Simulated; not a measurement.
Starting geometry of a relaxation of a model of amorphous Hf$_{18}$O$_{39}$Al$_{2}$, as a machine-learned potential (CHGNet) left it. It is a model cell: composition and starting density were chosen by hand, and all elements were melted together.

```yaml
crystal:
  lattice:
    - [9.10442, 0.00000, 0.00000]
    - [0.00000, 9.10442, 0.00000]
    - [0.00000, 0.00000, 9.10442]
  atoms:
    - { symbol: Hf, position: [0.38380, 0.70548, 0.23181] }
    - { symbol: Hf, position: [0.29943, 0.58279, 0.89183] }
    - { symbol: Hf, position: [0.50251, 0.24876, 0.92524] }
    - { symbol: Hf, position: [0.85289, 0.10534, 0.82137] }
    - { symbol: Hf, position: [0.21247, 0.27458, 0.68472] }
    - { symbol: Hf, position: [0.81745, 0.31694, 0.11045] }
    - { symbol: Hf, position: [0.91954, 0.97548, 0.24530] }
    - { symbol: Hf, position: [0.80203, 0.64137, 0.29644] }
    - { symbol: Hf, position: [0.91655, 0.24496, 0.47203] }
    - { symbol: Hf, position: [0.77403, 0.79188, 0.62060] }
    - { symbol: Hf, position: [0.24856, 0.06988, 0.37200] }
    - { symbol: Hf, position: [0.12433, 0.46256, 0.27438] }
    - { symbol: Hf, position: [0.47456, 0.36871, 0.30750] }
    - { symbol: Hf, position: [0.16409, 0.16763, 0.02637] }
    - { symbol: Hf, position: [0.54849, 0.12090, 0.55942] }
    - { symbol: Hf, position: [0.48147, 0.88340, 0.84186] }
    - { symbol: Hf, position: [0.65318, 0.45818, 0.68840] }
    - { symbol: Hf, position: [0.85886, 0.70536, 0.94449] }
    - { symbol: O, position: [0.90957, 0.10686, 0.03906] }
    - { symbol: O, position: [0.04091, 0.34442, 0.10106] }
    - { symbol: O, position: [0.89561, 0.89009, 0.78979] }
    - { symbol: O, position: [0.08360, 0.14246, 0.81462] }
    - { symbol: O, position: [0.31281, 0.54950, 0.39799] }
    - { symbol: O, position: [0.28655, 0.25932, 0.21864] }
    - { symbol: O, position: [0.80519, 0.16101, 0.28620] }
    - { symbol: O, position: [0.77733, 0.13527, 0.60949] }
    - { symbol: O, position: [0.07001, 0.62433, 0.88880] }
    - { symbol: O, position: [0.81307, 0.81811, 0.13075] }
    - { symbol: O, position: [0.81332, 0.84339, 0.40579] }
    - { symbol: O, position: [0.27760, 0.54499, 0.12345] }
    - { symbol: O, position: [0.83212, 0.58635, 0.74645] }
    - { symbol: O, position: [0.50787, 0.50218, 0.84547] }
    - { symbol: O, position: [0.58256, 0.91041, 0.62093] }
    - { symbol: O, position: [0.61293, 0.34242, 0.48035] }
    - { symbol: O, position: [0.80462, 0.53946, 0.08250] }
    - { symbol: O, position: [0.65782, 0.75799, 0.85196] }
    - { symbol: O, position: [0.74549, 0.31333, 0.87917] }
    - { symbol: O, position: [0.68561, 0.61348, 0.52500] }
    - { symbol: O, position: [0.02847, 0.05162, 0.43591] }
    - { symbol: O, position: [0.31058, 0.09383, 0.58942] }
    - { symbol: O, position: [0.02579, 0.65786, 0.26241] }
    - { symbol: O, position: [0.56589, 0.59137, 0.25783] }
    - { symbol: O, position: [0.04643, 0.68952, 0.56917] }
    - { symbol: O, position: [0.13916, 0.99961, 0.17818] }
    - { symbol: O, position: [0.30080, 0.83694, 0.39878] }
    - { symbol: O, position: [0.22860, 0.50291, 0.67921] }
    - { symbol: O, position: [0.39423, 0.76760, 0.01462] }
    - { symbol: O, position: [0.14478, 0.29931, 0.45103] }
    - { symbol: O, position: [0.88854, 0.42480, 0.33547] }
    - { symbol: O, position: [0.48009, 0.27524, 0.70390] }
    - { symbol: O, position: [0.58310, 0.31360, 0.12720] }
    - { symbol: O, position: [0.36190, 0.07182, 0.94805] }
    - { symbol: O, position: [0.98080, 0.35707, 0.66401] }
    - { symbol: O, position: [0.47490, 0.12702, 0.35723] }
    - { symbol: O, position: [0.27995, 0.33689, 0.90474] }
    - { symbol: O, position: [0.62730, 0.06235, 0.87463] }
    - { symbol: O, position: [0.33390, 0.75442, 0.72415] }
    - { symbol: Al, position: [0.24521, 0.68991, 0.55003] }
    - { symbol: Al, position: [0.02444, 0.54965, 0.70312] }
```

Calculation: PBE, scalar-relativistic without spin-orbit coupling (plane waves to 420 eV, PAW). Sampling: the zone centre alone; Fermi-Dirac width 0.02 eV; no spin polarisation. The cell may change its volume and shape.

Cut-offs for bonds: Hf-Hf 3.34 Å, Hf-O 2.80 Å, Hf-Al 3.00 Å, O-O 1.58 Å, O-Al 2.24 Å, Al-Al 2.66 Å. Two cations that share two anions don't count as bonded, nor two that share one unless they lie closer than Hf-Hf 3.25 Å, Hf-Al 2.92 Å, Al-Al 2.59 Å.

Problem. What does the relaxation do?

Solution. The energy falls by 35 meV/atom in 20 steps, and the largest force component goes from 0.48 to 0.016 eV/Å. The calculation finished and met its thresholds. The volume changes by -1.5 %, to 743.3 Å³ (the energy change holds a step of up to some meV/atom where a fresh plane-wave basis is taken at the new cell). Stress components of up to 0.0 GPa stay. Mean coordination at one set of cut-offs (metal atoms count anions alone where O, N, F or Cl are present): Hf 6.44 to 6.78, O 3.23 to 3.38, Al 5.00 to 5.00.

Problem. Which 6 atoms move most, and how (Å, apart from the cell's own change and a common shift)?

Solution. 
```
atom     dx     dy     dz
----  -----  -----  -----
O36   -0.31   0.20   0.61
O53   -0.69   0.14  -0.11
O41    0.58   0.31  -0.25
Hf1   -0.61   0.19  -0.16
O47   -0.56   0.04  -0.17
O26    0.30  -0.48  -0.10
```
